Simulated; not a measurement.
The reference is Cd in the hcp (Mg type) structure (space group P6_3/mmc, No. 194).

```
CELL_PARAMETERS angstrom
      3.01606     0.00000     0.00000
     -1.50803     2.61198     0.00000
      0.00000     0.00000     5.81912
ATOMIC_POSITIONS crystal
  Cd 0.33333 0.66667 0.75000
  Cd 0.66667 0.33333 0.25000
```

Cartesian axes are those of the cell as printed.

The values are results of DFT with PBE, PAW potentials and a 420 eV plane-wave cutoff, scalar-relativistic without spin-orbit coupling, not measurements.

For the base:

The shortest interatomic distance is 5.700 bohr and the band gap comes out as zero.

One thing is altered: a free-standing slab of 5 layers (5 atoms, 1 a layer) is cut normal to the z axis, with 15 Å of vacuum and the in-plane cell held at bulk.

Question: Predict the new excess energy per area of both faces, change of the spacing d12 from its bulk value of 2.910 Å, change of the spacing d23 from its bulk value of 2.910 Å, shortest interatomic distance and band gap.

Answer: The excess energy per area of both faces (slab less bulk energy over the cell's area: twice a surface energy) is 0.4 J/m² (uncertain by up to 0.1 J/m²); the change of the spacing d12 from its bulk value of 2.910 Å is -1.1 %; the change of the spacing d23 from its bulk value of 2.910 Å comes out as -2.6 %; the shortest interatomic distance stays 5.700 bohr; the band gap stays zero.

The excess energy carries the mismatch between the slab's and the bulk's meshes. No phonon test of stability was made.
